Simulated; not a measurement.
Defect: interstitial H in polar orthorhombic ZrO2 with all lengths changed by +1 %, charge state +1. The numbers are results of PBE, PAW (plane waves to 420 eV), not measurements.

Cell of 96 host sites held at the strained lattice (strain from the relaxed PBE one, atoms relaxed); the Γ point alone; Fermi-Dirac width 0.01 eV, spin-restricted; finite-size errors left in. Energies are static. The host's phase is taken as given; its stability against other phases was not computed. The charge state is imposed; whether it is stable for some Fermi level was not computed. Sites that were not tried may lie lower.

Barriers: single points on a 2×2×2 k-point mesh shifted by half a step at the bands' geometries.

The step: one H atom jumps by itself. Atoms about the jump, Cartesian Å from the middle of the jump, before and after:

| atom | x0 | y0 | z0 | x1 | y1 | z1 |
|---|---|---|---|---|---|---|
| H1 | -0.53 | 0.32 | 0.29 | 0.53 | -0.32 | -0.29 |
| O2 | -1.24 | -0.27 | -0.05 | -1.22 | -0.35 | -0.18 |
| O3 | 1.35 | -0.96 | -0.12 | 1.35 | -0.85 | -0.12 |
| Zr4 | -0.37 | -2.16 | 0.69 | -0.53 | -2.10 | 0.72 |
| O5 | 0.51 | 1.75 | -0.64 | 0.61 | 1.77 | -0.65 |
| Zr6 | -0.76 | 0.81 | -2.08 | -0.79 | 0.78 | -2.01 |
| Zr7 | 2.28 | 0.71 | 0.66 | 2.39 | 0.88 | 0.71 |
| O8 | 0.14 | -0.91 | -2.73 | 0.16 | -0.91 | -2.73 |
| O9 | 0.13 | -0.94 | 2.44 | 0.13 | -0.95 | 2.45 |
| Zr10 | 1.93 | -1.98 | -1.93 | 1.94 | -2.02 | -2.02 |
| O11 | 0.62 | -3.42 | -0.65 | 0.55 | -3.30 | -0.66 |
| O12 | 0.93 | 1.79 | 1.93 | 0.97 | 1.83 | 1.95 |
| O13 | -2.15 | 2.06 | -0.69 | -2.10 | 2.08 | -0.67 |
| Zr14 | -3.20 | 0.79 | 0.68 | -3.10 | 0.74 | 0.66 |
| O15 | -2.06 | -2.99 | -0.62 | -2.15 | -3.06 | -0.60 |
| Zr16 | -0.44 | 3.18 | 0.65 | -0.42 | 3.16 | 0.65 |
| Zr17 | -0.78 | 0.72 | 3.25 | -0.76 | 0.72 | 3.25 |
| O18 | -1.75 | 2.07 | 1.90 | -1.72 | 2.06 | 1.92 |
| O19 | -2.53 | -0.29 | -2.71 | -2.54 | -0.30 | -2.74 |
| O20 | -2.57 | -0.31 | 2.46 | -2.53 | -0.35 | 2.42 |
| O21 | 2.83 | -0.32 | -2.73 | 2.84 | -0.32 | -2.74 |
| O22 | 0.93 | -3.36 | 1.94 | 0.91 | -3.34 | 1.92 |
| O23 | 2.84 | -0.32 | 2.46 | 2.85 | -0.30 | 2.45 |
| O24 | 0.89 | 1.80 | -3.24 | 0.88 | 1.81 | -3.25 |
| O25 | 4.06 | -0.32 | -0.14 | 4.04 | -0.28 | -0.14 |

Problem. Give the saddle-point geometry and the barrier.

Solution. 
```json
[
 {"atom": "H1", "x": "0.11", "y": "-0.32", "z": "-0.17"},
 {"atom": "O2", "x": "-1.08", "y": "-0.32", "z": "-0.16"},
 {"atom": "O3", "x": "1.27", "y": "-0.81", "z": "-0.15"},
 {"atom": "Zr4", "x": "-0.49", "y": "-2.17", "z": "0.75"},
 {"atom": "O5", "x": "0.57", "y": "1.85", "z": "-0.70"},
 {"atom": "Zr6", "x": "-0.76", "y": "0.82", "z": "-2.05"},
 {"atom": "Zr7", "x": "2.33", "y": "0.81", "z": "0.67"},
 {"atom": "O8", "x": "0.16", "y": "-0.88", "z": "-2.77"},
 {"atom": "O9", "x": "0.13", "y": "-0.96", "z": "2.46"},
 {"atom": "Zr10", "x": "1.91", "y": "-1.96", "z": "-1.97"},
 {"atom": "O11", "x": "0.57", "y": "-3.33", "z": "-0.64"},
 {"atom": "O12", "x": "0.95", "y": "1.82", "z": "1.92"},
 {"atom": "O13", "x": "-2.12", "y": "2.07", "z": "-0.68"},
 {"atom": "Zr14", "x": "-3.13", "y": "0.78", "z": "0.68"},
 {"atom": "O15", "x": "-2.12", "y": "-3.03", "z": "-0.59"},
 {"atom": "Zr16", "x": "-0.43", "y": "3.17", "z": "0.64"},
 {"atom": "Zr17", "x": "-0.76", "y": "0.72", "z": "3.23"},
 {"atom": "O18", "x": "-1.74", "y": "2.07", "z": "1.91"},
 {"atom": "O19", "x": "-2.53", "y": "-0.28", "z": "-2.73"},
 {"atom": "O20", "x": "-2.53", "y": "-0.35", "z": "2.41"},
 {"atom": "O21", "x": "2.84", "y": "-0.30", "z": "-2.74"},
 {"atom": "O22", "x": "0.92", "y": "-3.35", "z": "1.93"},
 {"atom": "O23", "x": "2.84", "y": "-0.31", "z": "2.44"},
 {"atom": "O24", "x": "0.89", "y": "1.82", "z": "-3.27"},
 {"atom": "O25", "x": "4.04", "y": "-0.30", "z": "-0.15"}
]
```
It lies 0.36 eV above the start and 0.21 eV above the end. The saddle point's order was not checked.
